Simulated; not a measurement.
rock salt PbTe, (001) cell, strained to PbSe +3.0% (held in plane at the lattice of PbSe strained by +3 %): strain -2.49 and -2.49 % in plane, +0.28 % along the normal after relaxing.

```yaml
crystal:
  lattice:
    - [4.52926, 0.00000, 0.00000]
    - [0.00000, 4.52926, 0.00000]
    - [0.00000, 0.00000, 6.58735]
  atoms:
    - { symbol: Pb, position: [0.00000, 0.00000, 0.00000] }
    - { symbol: Te, position: [0.50000, 0.50000, 0.00000] }
    - { symbol: Pb, position: [0.50000, 0.50000, 0.50000] }
    - { symbol: Te, position: [0.00000, 0.00000, 0.50000] }
```

Methods: PBE (plane waves to 420 eV, PAW); PBE with spin-orbit coupling (plane waves to 420 eV, PAW); HSE06 (plane waves to 420 eV, PAW); HSE06 with spin-orbit coupling (plane waves to 420 eV, PAW). Geometries and values that name no level are of the first. Values not marked SOC have no spin–orbit coupling. Its k-point mesh 7×7×5, Fermi–Dirac width 0.01 eV. HSE06 ran on meshes of its own (5×5×3, 4×4×3); its edges and gaps are taken over the mesh and over extra points off it, mostly where PBE has its edges.

All levels ran on one geometry.

```json
[
 {"level": "PBE", "mesh": "7×7×5", "gap (eV)": "0.70", "valence edge over the mean potential (eV)": "2.14", "conduction edge (eV)": "2.84"},
 {"level": "HSE06", "mesh": "5×5×3", "gap (eV)": "(withheld)", "valence edge over the mean potential (eV)": "(withheld)", "conduction edge (eV)": "(withheld)"},
 {"level": "PBE+SOC", "mesh": "7×7×5", "gap (eV)": "0.09", "valence edge over the mean potential (eV)": "–", "conduction edge (eV)": "–"},
 {"level": "HSE06+SOC", "mesh": "4×4×3", "gap (eV)": "(withheld)", "valence edge over the mean potential (eV)": "(withheld)", "conduction edge (eV)": "(withheld)"}
]
```

### Question
What belongs in the gaps?

### Answer

- HSE06, gap (eV): 1.07
- HSE06, valence edge over the mean potential (eV): 1.89
- HSE06, conduction edge (eV): 2.97
- HSE06+SOC, gap (eV): 0.13
- HSE06+SOC, valence edge over the mean potential (eV): 1.98
- HSE06+SOC, conduction edge (eV): 2.11
